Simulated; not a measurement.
Input:

End structure of the (111) surface of rock-salt HfC in its 1x1 cell (cut with top plane C, bottom plane C), outermost plane spacing 1.34 Å in the ideal cut (one of several cuts of this face), with 1 C a cell over the bulk's ratio:

```xyz
9
Lattice="3.2889 0.0000 0.0000 -1.6445 2.8483 0.0000 0.0000 0.0000 27.0000" Properties=species:S:1:pos:R:3 pbc="T T T"
C      1.6445     0.9494     8.3289
Hf     0.0000     1.8989     9.4546
C      0.0000     0.0000    10.8290
Hf     1.6445     0.9494    12.1594
C      0.0000     1.8989    13.5000
Hf     0.0000     0.0000    14.8406
C      1.6445     0.9494    16.1710
Hf     0.0000     1.8989    17.5454
C      0.0000     0.0000    18.6711
```

Slab: 9 atoms, C5Hf4, 10.7 Å thick at the start; k 13x13x1, smearing 0.1 eV, dipole-corrected; single point; on the structure that PBE left under its start's symmetry; no spin, no spin-orbit, no U.

### Question
Give the work function of the top face at the level r2SCAN, at the PBE geometry run with an electronic-structure code.

### Answer
7.00 eV
